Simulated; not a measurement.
Abridged output:

```
Relaxation: its limit of steps is 50 (relax.max_steps)
Pseudopotential: Mg, paw, valence charge 10
Pseudopotential: Sn, paw, valence charge 14
Crystal: 3 atoms, lattice volume = 78.228 Å³
Basis set: ecut = 420 eV, 1465 PW (Γ), exchange–correlation on 72×72×64 points (8 copies of the dense FFT grid, shifted against one another)
Bands: 21, of which v1, the nominal top of the filled ones, is band 17 counted from 1 (16 counted from 0)
Symmetry: 12 space group operations
k-points: 344 of 3375
Functional: x = pbesol(κ = 0.804, μ = 0.12345679012345678), c = pbesol(β = 0.046)
SCF iter   1: F=—  HF=-9774.507301 eV  |F-HF|=—  |Δ(HF+E_count)|=         —  Δρ=4.36e-3  dr2=2.38e-2  ethr=1.77e-3  ⟨swp⟩=6.0  Hψ=35372  notcnv=0
SCF iter   2: F=—  HF=-9774.503292 eV  |F-HF|=—  |Δ(HF+E_count)|=   4.01e-3  Δρ=2.77e-3  dr2=1.23e-2  ethr=6.99e-5  ⟨swp⟩=1.0  Hψ=9982  notcnv=0
SCF 1 converged in 7 iterations: F = -9774.500795 eV  dr2 = 6.29e-8
relax step   1: F+E_penalty+E_count = -9774.50079459 eV  Δ(F+E_penalty+E_count) = +0.000e0 eV  max|allowed force component| = 5.369e-2 eV/Å  Δτ_max = 0.0000 Å  P = -0.756 GPa  Ω = 78.228 Å³  fix = [a, b, gamma]  reactions: a -1.207, b -1.207 GPa  (7 SCF iters, dr2 threshold 1.00e-7 eV, accepted)
[... steps on the carried basis left out ...]
relax step   3: F+E_penalty+E_count = -9774.50150423 eV  Δ(F+E_penalty+E_count) = -3.624e-7 eV  max|allowed force component| = 3.251e-5 eV/Å  Δτ_max = 0.0005 Å  P = -0.752 GPa  Ω = 78.196 Å³  energy of the carried Pulay correction = +1.816e-6 eV  fix = [a, b, gamma]  reactions: a -1.128, b -1.128 GPa  (5 SCF iters, dr2 threshold 4.46e-10 eV, accepted)
Crystal: 3 atoms, lattice volume = 78.196 Å³
SCF iter   1: F=—  HF=-9774.501497 eV  |F-HF|=—  |Δ(HF+E_count)|=         —  Δρ=8.43e-7  dr2=4.87e-10  ethr=7.93e-8  ⟨swp⟩=3.3  Hψ=54654  notcnv=0
SCF iter   2: F=—  HF=-9774.501502 eV  |F-HF|=—  |Δ(HF+E_count)|=   5.93e-6  Δρ=4.26e-7  dr2=1.30e-10  ethr=1.43e-12  ⟨swp⟩=4.1  Hψ=19334  notcnv=0
SCF 4 converged in 7 iterations: F = -9774.501502 eV  dr2 = 5.56e-13
SCF converged after 7 iterations
Free energy (F): -9774.501502 eV
Internal energy: -9774.490416 eV  (E = F + TS)
E sigma→0 (E₀):  -9774.495959 eV
Entropy (-TS):   -0.011087 eV (-3.696 meV/atom)
Fermi energy:    6.782321 eV
--- Forces (eV/Å), atoms counted from 1 ---
  atom   1  Mg     0.00000000    -0.00000000    -0.00003264
  atom   2  Mg    -0.00000000     0.00000000     0.00003264
  atom   3  Sn     0.00000000     0.00000000     0.00000000
--- Stress (GPa, compression-positive) ---
       -1.128136      -0.000000      -0.000000
       -0.000000      -1.128136       0.000000
       -0.000000      -0.000000       0.000368
  P = ⅓ Tr σ = -0.7520 GPa (-7.520 kbar)
--- Relaxed structure (3 steps of the walk, 3 accepted, 1 SCFs on fresh bases) ---
  cell:  # Å, volume = 78.1958 Å³
    - [4.830575790885273, 2.8867593962325287e-11, 4.1595224502166266e-11]
    - [2.415287895417637, 4.183401349827187, 2.0797612313329948e-11]
    - [2.415287895417651, -1.3944671165898175, 3.8695024534190643]
  atoms:
    - { symbol: Mg, position: [0.4976707455329248, 0.2511646272335376, 0.7534938817006129] }
    - { symbol: Mg, position: [0.5023292544670753, 0.7488353727664625, 0.24650611829938723] }
    - { symbol: Sn, position: [3.1119483695334413e-21, -1.5559741847828603e-21, -4.667922554348435e-21] }
```

Task: What was computed, and what are the main results?

Result: Mg2Sn, 3 atoms in the cell, with PBEsol (PAW, no spin-orbit coupling). The last SCF converged to F = -9774.501502 eV, or -3258.1672 eV per atom, at a pressure of -0.75 GPa. The total energy compares only with runs of the same code, potentials and settings.

The cells carry an imposed strain or load. Whether these cells are dynamically stable was not tested. The cell was made from Mg₂Sn (space group Fm-3m, No. 225) by this change: biaxial strain +1.25 %, plane normal [111], relaxed out of plane.

Keys are those of the program.
